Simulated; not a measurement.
Results of G0W0@HSE06 (plane waves, hard PAW, contour deformation) for α-phase Li₃N.

The cell has the measured lattice parameters. Conventional cell: a = 3.6520 Å, b = 3.6520 Å, c = 3.8660 Å, α = 90.00°, β = 90.00°, γ = 120.00°.

The quasiparticle gap at Γ at a fixed k mesh 6×6×4:

```csv
response cutoff,value (eV)
"100 eV, 186 empty bands",2.462
"150 eV, 342 empty bands",2.608
"200 eV, 527 empty bands",2.684
"250 eV, 736 empty bands",2.727
```

### Question
Taking the value to converge with the response cutoff E as E^(−3/2), extrapolate from the last two rows.

### Answer
With y = y∞ + c/w and weights w = 2828 and 3953 for the last two rows, y∞ = (w2 y2 − w1 y1)/(w2 − w1) = (3953 × 2.727 − 2828 × 2.684)/1125 = 2.835 eV, which lies 0.108 beyond the last row. Successive pairs of rows give 2.782, 2.825, 2.835. The limit also hangs on the law assumed, so its last digits aren't firm.

The number of empty bands rises with the cutoff, so this is the limit in both together. The k mesh is not extrapolated.

The smallest gap on this mesh is indirect, from the valence top at A (0, 0, ½) to the conduction bottom at Γ: 2.50 eV at the 250 eV response cutoff.

Note: GW on a hybrid start was not checked against another program.
